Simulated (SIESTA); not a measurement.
A self-consistent single point of Cs2O (P1, 3 atoms in the cell) with SIESTA.

Level of theory: GGA PBEsol, numerical atomic orbitals DZP, PseudoDojo PBEsol standard norm-conserving potentials (rewritten from UPF to PSML) in SIESTA.

The change in words: atoms moved at random. Reference geometry:
```xyz
3
Lattice="2.0990 1.2118 6.6980 -2.0990 1.2118 6.6980 0.0000 -2.4237 6.6980" Properties=species:S:1:pos:R:3 pbc="T T T"
Cs     0.0000     0.0000     5.1818
Cs     0.0000     0.0000    14.9122
O      0.0000     0.0000     0.0000
```

Reference input (self-consistent single point, DFT, GGA PBEsol, numerical atomic orbitals DZP, PseudoDojo PBEsol standard norm-conserving potentials (rewritten from UPF to PSML)): XC.functional = GGA; XC.authors = PBEsol; potentials = PseudoDojo PBEsol standard; PAO.BasisSize = DZP; PAO.EnergyShift = 0.01 Ry; MeshCutoff = 400 Ry; kgrid.MonkhorstPack = 8 8 8; OccupationFunction = FD; ElectronicTemperature = 10 K; MaxSCFIterations = 150; SCF.Mixer.Method = Pulay; SCF.Mixer.Weight = 0.1. This run's input differs from it in these lines:

```diff
@@ -18,5 +18,5 @@
 %block AtomicCoordinatesAndAtomicSpecies
-    -0.000000000    0.000000000    9.792255396  1
-    -0.000000000   -0.000000000   28.179884344  1
-     0.000000000    0.000000000    0.000000000  2
+    -0.018444081   -0.001653410    9.742676439  1
+     0.063991044    0.000153433   28.233893384  1
+    -0.045546963    0.001499977   -0.004430083  2
 %endblock AtomicCoordinatesAndAtomicSpecies
```

Output, abridged:

```
        iscf     Eharris(eV)        E_KS(eV)     FreeEng(eV)     dDmax    Ef(eV) dHmax(eV)
   scf:    1    -1676.028810    -1706.676728    -1706.676728  1.021383 -4.904925 24.066219
   scf:    2    -1714.405144    -1710.737228    -1710.737228  0.262288 -4.935551 17.882226
   scf:    3    -1675.439727    -1706.641242    -1706.641260  1.257689 -1.996031 21.182831
   scf:    4    -1709.170732    -1715.686032    -1715.686032  0.802422 -4.468811  6.676555
   scf:    5    -1712.253052    -1714.136677    -1714.136677  0.239692 -4.793721 11.381831
   [... 12 lines left out ...]
   scf:   18    -1716.888298    -1716.888298    -1716.888306  0.001625 -3.755667  0.001515
   scf:   19    -1716.888297    -1716.888298    -1716.888306  0.000425 -3.755833  0.001156
   scf:   20    -1716.888298    -1716.888298    -1716.888306  0.000066 -3.755778  0.000055
   scf:   21    -1716.888298    -1716.888298    -1716.888306  0.000005 -3.755785  0.000042
SCF Convergence by DM+H criterion
max |DM_out - DM_in|         :     0.0000049186
max |H_out - H_in|      (eV) :     0.0000422611
SCF cycle converged after 21 iterations

Using DM_out to compute the final energy and forces

siesta: E_KS(eV) =            -1716.8883

siesta: E_KS - E_eggbox =     -1716.8883

siesta: Atomic forces (eV/Ang):
     1   -0.019783    0.002027    0.405679
     2   -0.056712    0.004797   -0.412680
     3    0.077382   -0.006988    0.006803
   Tot    0.000887   -0.000164   -0.000198
   Max    0.412680
   Res    0.195675    sqrt( Sum f_i^2 / 3N )
   Max    0.412680    constrained

Stress tensor Voigt[x,y,z,yz,xz,xy] (kbar):      -13.34      -13.32       -5.53       -0.05        1.10        0.33
(Free)E + p*V (eV/cell)    -1716.2038
Target enthalpy (eV/cell)    -1716.8883

   [... lines left out ...]
siesta: FreeEng =     -1716.888306
siesta: Cell volume =        102.222374 Ang**3
siesta:          10.72893229         32.02657377  kBar
   [... lines left out ...]
               3Pdxy   3Pdyz   3Pdz2   3Pdxz   3Pdx2-y2
   3  6.823   1.885  -0.054   2.104   2.018   2.103  -0.427  -0.383  -0.427
              0.001   0.001   0.000   0.000   0.001

mulliken: Qtot =       24.000

Mulliken Atomic Populations:
Atom #   charge [q] valence [e]  Species
     1     0.412019    8.587981  Cs
     2     0.410744    8.589256  Cs
     3    -0.822763    6.822763  O
 Total    -0.000000
```

The run converged in 21 iterations. Against the reference run the free energy goes up by 6.8 meV/atom, the pressure goes from 1.24 to 1.07 GPa and the largest force goes from 0.268 to 0.417 eV/Å.

The starting cell comes from a database of computed structures (which also holds hypothetical and non-ambient phases and stackings), without a prior relaxation at this level. For this run, on top of that: atoms moved at random. Values carry the incompleteness of an atom-centred basis. The run gives no clean gap (levels at the Fermi energy touch, overlap or are partly filled at this smearing), which alone does not show that the compound is a metal.

Cost on one core of a shared machine: roughly 2 min.
